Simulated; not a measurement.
```yaml
crystal:
  lattice:
    - [0.00000, 2.26804, 2.20563]
    - [2.20563, 0.00000, 2.20563]
    - [2.20563, 2.26804, 0.00000]
  atoms:
    - { symbol: N, position: [0.00000, 0.00000, 0.00000] }
    - { symbol: Nb, position: [0.50000, 0.50000, 0.50000] }
```

No spin polarisation.

Computed with r2SCAN (PAW; 500 eV plane waves; no spin-orbit coupling). Settings: 18×18×18 k-points, 0.05 eV Fermi–Dirac smearing.

### Question
Estimate the pressure (mean of the normal stresses, compression positive).

### Answer
-8.0 GPa.

### Question
Estimate the band gap.

### Answer
Zero.

### Question
What space group does the calculation give?

### Answer
I4/mmm (No. 139).

The cells carry an imposed strain or load. Whether these cells are dynamically stable was not tested. The final runs are not spin-polarised. The cell was made from NbN in the rock salt structure (space group Fm-3m, No. 225) by this change: uniaxial strain ε_yy = +2.83 %.
